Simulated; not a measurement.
## A computed series for HfO2: alloy series

Base system: HfO$_{2}$ in the fluorite structure (space group Fm-3m, No. 225).

```yaml
crystal:
  lattice:
    - [0.00000, 2.52190, 2.52190]
    - [2.52190, 0.00000, 2.52190]
    - [2.52190, 2.52190, 0.00000]
  atoms:
    - { symbol: Hf, position: [0.00000, 0.00000, 0.00000] }
    - { symbol: O, position: [0.25000, 0.25000, 0.25000] }
    - { symbol: O, position: [0.75000, 0.75000, 0.75000] }
```

The other end (x = 1) is ZrO$_{2}$ in the fluorite structure (space group Fm-3m, No. 225): 10.82 Å³/atom, gap 3.33 eV; this end may not be an ambient phase.

Zr replaces a fraction x of Hf; each row is one arrangement (x, atoms in the cell, starting space group or random), fully relaxed.

All numbers come from DFT with PBEsol, PAW potentials and a 420 eV plane-wave cutoff, no spin-orbit coupling.

```tsv
Zr fraction x	volume per atom (Å³/atom)
0	10.693
0.25 (Cmmm, 12 atoms)	10.725
0.25 (Pm-3m, 12 atoms)	10.725
0.25 (I4/mmm, 12 atoms)	10.725
0.333 (I4/mmm, 9 atoms)	10.736
0.333 (P-3m1, 9 atoms)	10.736
0.5 (C2/m, 12 atoms)	10.757
0.5 (I4_1/amd, 12 atoms)	10.757
0.75 (P4/mmm, 12 atoms)	?
1	10.822
```

Fit V(x) = (1 − x) V(0) + x V(1) − b x(1 − x) with the ends held (b = 0 is Vegard's rule) to the rows shown and predict the withheld row.

Least squares on the printed values gives b = 0.00 Å³/atom, against 10.790 Å³/atom from the straight line alone (largest residual 0.000 Å³/atom); this predicts 10.790 Å³/atom, and the run gives 10.790 Å³/atom, in agreement.

These are small ordered cells, not random alloys; other orderings at the same x differ. With Hf present, leaving out spin-orbit coupling can change the band edges. Whether these cells are dynamically stable was not tested. This is not the structure that HfO2 has at room temperature and ambient pressure. This is not the structure that ZrO2 has at room temperature and ambient pressure.
